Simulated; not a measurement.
A run: VIr3; Kohn–Sham DFT with the PBEsol functional, run with PAW and 420 eV plane waves, no SOC.

Input:

Input:
```yaml
crystal:
  lattice:
    - [5.4015440004, 0, 0]
    - [-2.7007720002, 4.677874324, 0]
    - [0, 0, 4.3100320325]
  atoms:
    - { symbol: V, position: [0.3333333333, 0.6666666667, 0.75] }
    - { symbol: V, position: [0.6666666667, 0.3333333333, 0.25] }
    - { symbol: Ir, position: [0.1674764422, 0.3349528844, 0.25] }
    - { symbol: Ir, position: [0.8325235578, 0.6650471156, 0.75] }
    - { symbol: Ir, position: [0.8325235578, 0.1674764422, 0.75] }
    - { symbol: Ir, position: [0.1674764422, 0.8325235578, 0.25] }
    - { symbol: Ir, position: [0.6650471156, 0.8325235578, 0.25] }
    - { symbol: Ir, position: [0.3349528844, 0.1674764422, 0.75] }
basis: { ecutwfc: 420, ecutrho_ratio: 4, xc_grid: 2, fft_grid_basis: typed }
kpoints: { mp_grid: { grid: [10, 10, 11] } }
hamiltonian:
  xc: pbesol
  dispersion: none
  pseudopotentials: { kind: paw }
scf: { occupations: { method: fermi_dirac, width: 0.05 }, convergence: { dr2_threshold: 0.0000000008 } }
output: { forces: true, stress: true }
```

Output (explanatory and most iteration lines left out):

```
Pseudopotential: V, paw, valence charge 13
Pseudopotential: Ir, paw, valence charge 17
Crystal: 8 atoms, lattice volume = 108.905 Å³
Basis set: ecut = 420 eV, 2109 PW (Γ), exchange–correlation on 80×80×60 points (8 copies of the dense FFT grid, shifted against one another)
Bands: 77, of which v1, the nominal top of the filled ones, is band 64 counted from 1 (63 counted from 0)
Symmetry: 24 space group operations
Space group: P63/mmc (ITA 194), of the structure as read, at distance tolerance 4.8e-5 Å
k-points: 84 of 1100
Functional: x = pbesol(κ = 0.804, μ = 0.12345679012345678), c = pbesol(β = 0.046)
SCF iter   1: F=—  HF=-76568.955540 eV  |F-HF|=—  |Δ(HF+E_count)|=         —  Δρ=1.05e-2  dr2=6.96e-2  ethr=1.77e-3  ⟨swp⟩=4.7  Hψ=19757  notcnv=0  defer=5
SCF iter   2: F=—  HF=-76568.946945 eV  |F-HF|=—  |Δ(HF+E_count)|=   8.59e-3  Δρ=5.52e-3  dr2=1.85e-2  ethr=5.43e-5  ⟨swp⟩=2.1  Hψ=10789  notcnv=0  defer=170
SCF 1 converged in 8 iterations: F = -76568.944712 eV  dr2 = 1.50e-10
SCF converged after 8 iterations
Free energy (F): -76568.944712 eV
Internal energy: -76568.919488 eV  (E = F + TS)
E sigma→0 (E₀):  -76568.932100 eV
Entropy (-TS):   -0.025224 eV (-3.153 meV/atom)
Fermi energy:    24.077741 eV
--- Forces (eV/Å), atoms counted from 1 ---
  atom   1  V      0.00000000    -0.00000000     0.00000000
  atom   2  V      0.00000000     0.00000000     0.00000000
  atom   3  Ir     0.00000000     0.00431276     0.00000000
  atom   4  Ir     0.00000000    -0.00431276     0.00000000
  atom   5  Ir    -0.00373496     0.00215638     0.00000000
  atom   6  Ir     0.00373496    -0.00215638     0.00000000
  atom   7  Ir    -0.00373496    -0.00215638     0.00000000
  atom   8  Ir     0.00373496     0.00215638     0.00000000
--- Stress (GPa, compression-positive) ---
        0.004158       0.000000       0.000000
        0.000000       0.004158       0.000000
        0.000000       0.000000      -0.004493
  P = ⅓ Tr σ = 0.0013 GPa (0.013 kbar)
```

No phonon test of stability was made. Seeded moments were not kept for the base. The final runs are not spin-polarised. The cell is VIr₃ (space group P6_3/mmc, No. 194; a cell from a computed database, its experimental status unchecked).
